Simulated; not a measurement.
The starting structures come from a database of crystals and need not be the phases stable at ambient conditions.

By PBEsol, the system below comes out a metal.

Number of open channels a spin (the run has no spin polarisation) at the Fermi level over the two-dimensional zone of HfRh$_{3}$ (Pm-3m, Cu3Au type, not sure to be the ambient phase, 4 atoms a cell, 15.0 Å³ an atom, -4 GPa at this level), current along the normal of (001), in fractions of the in-plane reciprocal vectors; no spin-orbit coupling.

These are PBEsol (plane waves, PAW) values and carry that method's errors.

```
|999644002224442220044699|
|998644002224442220044689|
|966446220268886202264466|
|444466222248884222266444|
|444662222226662222226644|
|000222222444444422222200|
|000222244444444444222200|
|222022244668886644222022|
|222222446888888864422222|
|222642446888888864424622|
|444886448888688884468844|
|444886448886668884468844|
|444886448888688884468844|
|222642446888888864424622|
|222222446888888864422222|
|222022244668886644222022|
|000222244444444444222200|
|000222222444444422222200|
|444662222226662222226644|
|444466222248884222266444|
|966446220268886202264466|
|998644002224442220044689|
|999644002224442220044699|
|999944002224442220044999|
```
Scale: ten equal steps from 0 (start of '0') to 5 (end of '9'), in the order '0123456789'; x runs from -0.500 to 0.458, y from -0.500 (bottom) to 0.458 (top).

**Question.** The cell's area is 15.32 Å². Estimate the mean number of channels and the conductance per area of one spin.

**Answer.** Mean 2.08 channels, 8 % of the zone closed; G/A = 3.874 × 10⁻⁵ S × 2.08 / 15.32 Å² = 0.53 × 10¹⁵ S/m².
